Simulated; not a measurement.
The reference is ZnTe in the zinc blende structure (space group F-43m, No. 216; a = 6.1791 Å).

Levels (PAW): PBE (420 eV, spin-orbit coupling left out); r2SCAN (500 eV, no spin-orbit coupling); HSE06 (420 eV, no SOC); PBE+SOC (420 eV, with spin-orbit coupling).

At the geometry relaxed with PBE, these levels gave the following band gaps, in shuffled order: (a) 0.80 eV, (b) 1.08 eV, (c) 1.63 eV, (d) 2.07 eV.

Match each gap to its level.

(a) PBE+SOC; (b) PBE; (c) r2SCAN; (d) HSE06.

Single points use the geometry relaxed with PBE. Differences between runs with and without spin-orbit coupling are approximate. Spin-orbit coupling, missing from the scalar runs, can matter with Te. No phonon test of stability was made.
